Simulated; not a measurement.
SiC, response to strain

Base system: SiC in the wurtzite structure (space group P6_3mc, No. 186).

```
SiC
1.0
    3.09195     0.00000     0.00000
   -1.54598     2.67771     0.00000
    0.00000     0.00000     5.07427
Si C
2 2
Direct
  0.33333   0.66667   0.99958
  0.66667   0.33333   0.49958
  0.33333   0.66667   0.37542
  0.66667   0.33333   0.87542
```

Cartesian axes are those of the cell as printed.

Strains are applied to the cell and any free atomic positions relax; under biaxial strain the out-of-plane vector relaxes too.

Level of theory: PBE (PAW; 420 eV plane waves; without spin-orbit coupling).

Candidates:
(a) biaxial strain −2.40 %, plane normal [001], relaxed out of plane
(b) biaxial strain −1.20 %, plane normal [001], relaxed out of plane
(c) biaxial strain −0.60 %, plane normal [001], relaxed out of plane
(d) biaxial strain −1.80 %, plane normal [001], relaxed out of plane
(e) biaxial strain −3.00 %, plane normal [001], relaxed out of plane

Notes on the quantities. in-plane stress: mean in-plane stress (compression positive).

Q: Estimate the in-plane stress of each in GPa, and list them from lowest to highest.

A: (c) biaxial strain −0.60 %, plane normal [001], relaxed out of plane (+3.6 GPa), (b) biaxial strain −1.20 %, plane normal [001], relaxed out of plane (+7.4 GPa), (d) biaxial strain −1.80 %, plane normal [001], relaxed out of plane (+11.3 GPa), (a) biaxial strain −2.40 %, plane normal [001], relaxed out of plane (+15.5 GPa), (e) biaxial strain −3.00 %, plane normal [001], relaxed out of plane (+19.8 GPa)

Stability against distortions was not tested.
